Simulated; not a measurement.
Abridged output:

```
Relaxation: its limit of steps is 45 (relax.max_steps)
Pseudopotential: Cu, paw, valence charge 19
Pseudopotential: Tl, paw, valence charge 13
Pseudopotential: In, paw, valence charge 13
Pseudopotential: S, paw, valence charge 6
Crystal: 24 atoms, lattice volume = 498.060 Å³
Basis set: ecut = 420 eV, 9785 PW (Γ), exchange–correlation on 96×96×180 points (8 copies of the dense FFT grid, shifted against one another)
Bands: 159, of which v1, the nominal top of the filled ones, is band 132 counted from 1 (131 counted from 0)
Symmetry: 1 space group operations
k-points: 36 of 64 (time reversal used)
Functional: x = pbesol(κ = 0.804, μ = 0.12345679012345678), c = pbesol(β = 0.046)
SCF iter   1: F=—  HF=-89084.989993 eV  |F-HF|=—  |Δ(HF+E_count)|=         —  Δρ=9.34e-3  dr2=3.51e-1  ethr=1.77e-3  ⟨swp⟩=6.0  Hψ=21930  notcnv=0  defer=199
SCF iter   2: F=—  HF=-89084.974308 eV  |F-HF|=—  |Δ(HF+E_count)|=   1.57e-2  Δρ=8.80e-3  dr2=2.68e-1  ethr=1.33e-4  ⟨swp⟩=2.0  Hψ=11397  notcnv=0  defer=699
SCF 1 converged in 14 iterations: F = -89084.910573 eV  dr2 = 8.42e-10
relax step   1: F+E_penalty+E_count = -89084.91057302 eV  Δ(F+E_penalty+E_count) = +0.000e0 eV  max|allowed force component| = 9.956e-1 eV/Å  Δτ_max = 0.0000 Å  (14 SCF iters, accepted)
Crystal: 24 atoms, lattice volume = 498.060 Å³
SCF iter   1: F=—  HF=-89085.177330 eV  |F-HF|=—  |Δ(HF+E_count)|=         —  Δρ=4.02e-3  dr2=4.79e-2  ethr=1.72e-5  ⟨swp⟩=2.0  Hψ=18946  notcnv=0  defer=699
SCF iter   2: F=—  HF=-89085.171136 eV  |F-HF|=—  |Δ(HF+E_count)|=   6.19e-3  Δρ=2.75e-3  dr2=2.18e-2  ethr=1.72e-5  ⟨swp⟩=2.0  Hψ=9989  notcnv=0  defer=699
SCF 2 converged in 13 iterations: F = -89085.166167 eV  dr2 = 4.38e-10
relax step   2: F+E_penalty+E_count = -89085.16616742 eV  Δ(F+E_penalty+E_count) = -2.556e-1 eV  max|allowed force component| = 3.407e-1 eV/Å  Δτ_max = 0.0967 Å  (13 SCF iters, accepted)
Crystal: 24 atoms, lattice volume = 498.060 Å³
SCF iter   1: F=—  HF=-89085.227516 eV  |F-HF|=—  |Δ(HF+E_count)|=         —  Δρ=4.02e-3  dr2=3.98e-2  ethr=9.28e-5  ⟨swp⟩=5.2  Hψ=12970  notcnv=0  defer=699
SCF iter   2: F=—  HF=-89085.221238 eV  |F-HF|=—  |Δ(HF+E_count)|=   6.28e-3  Δρ=2.56e-3  dr2=1.71e-2  ethr=1.51e-5  ⟨swp⟩=2.0  Hψ=11204  notcnv=0  defer=699
SCF 3 converged in 14 iterations: F = -89085.216842 eV  dr2 = 5.19e-10
[...]
  atoms:
    - { symbol: Cu, position: [0.5840538442137637, 0.9162121514050399, 0.16671542181952845] }
    - { symbol: Cu, position: [0.25162755806849446, 0.2470838773718392, 0.5035408997503076] }
    - { symbol: Cu, position: [0.9153261509863919, 0.5832026723111015, 0.829968515621541] }
    - { symbol: Cu, position: [-0.0015063609562807059, 0.0009752930726867595, -0.0019166436148906256] }
    - { symbol: Cu, position: [0.6687459438657571, 0.33153672654316046, 0.3352544031374407] }
    - { symbol: Cu, position: [0.33265957602395996, 0.6655865862035508, 0.6666003950210592] }
    - { symbol: Tl, position: [0.0841806289747486, 0.41598882925636577, 0.16663417520072038] }
    - { symbol: In, position: [0.7493767414817049, 0.7499818039264022, 0.49853736269719306] }
    - { symbol: In, position: [0.41779693035736976, 0.0816438810164998, 0.835110818586346] }
    - { symbol: In, position: [0.5020289114201156, 0.4976813286765443, -0.0002981671809381475] }
    - { symbol: In, position: [0.1651250516941299, 0.8344043506687417, 0.3338211814956428] }
    - { symbol: In, position: [0.8333754194641407, 0.16559609246326773, 0.6667734640804346] }
    - { symbol: S, position: [0.9326219054241128, 0.8251056620433267, 0.1544596127865925] }
    - { symbol: S, position: [0.6020855854430012, 0.14565193139403176, 0.48993695645424096] }
    - { symbol: S, position: [0.2698514745391999, 0.47905807356739716, 0.8221378960875373] }
    - { symbol: S, position: [0.493319035447481, 0.2647787494955053, 0.17910658715789934] }
    - { symbol: S, position: [0.14670064487424597, 0.601950445890561, 0.5113241698382902] }
    - { symbol: S, position: [0.8133458007141051, 0.9339914296493951, 0.8434806423015286] }
    - { symbol: S, position: [0.3640708325010714, 0.8833293084768684, 0.011726637298620626] }
    - { symbol: S, position: [0.03151735157668732, 0.21519048282742553, 0.3513307038832295] }
    - { symbol: S, position: [0.6954380244556095, 0.5525008063040471, 0.6752905365923958] }
    - { symbol: S, position: [0.550841242898829, 0.6966723888689887, 0.3218456542297608] }
    - { symbol: S, position: [0.2202883259549595, 0.027982899148678686, 0.6582374274646898] }
    - { symbol: S, position: [0.882755133576401, 0.3636610659185744, 0.9820806777908289] }
```

What was computed, and what are the main results?

TlIn5Cu6S12, 24 atoms in the cell, with PBEsol (PAW; 420 eV plane waves; scalar-relativistic without spin-orbit coupling). The last SCF converged to F = -89085.216842 eV, or -3711.8840 eV per atom, at a pressure of 0.61 GPa. The total energy compares only with runs of the same code, potentials and settings.

The cell is small, so the values are those of an ordered compound at a high defect concentration; dilute-limit values will differ. Spin-orbit coupling, missing from the scalar runs, can matter with Tl. All final runs are without spin polarisation. The cell was made from InCuS$_{2}$ in the chalcopyrite structure (space group I-42d, No. 122) by this change: Tl on a In site. The defect cell is not spin-polarised.

Keys are those of the program.
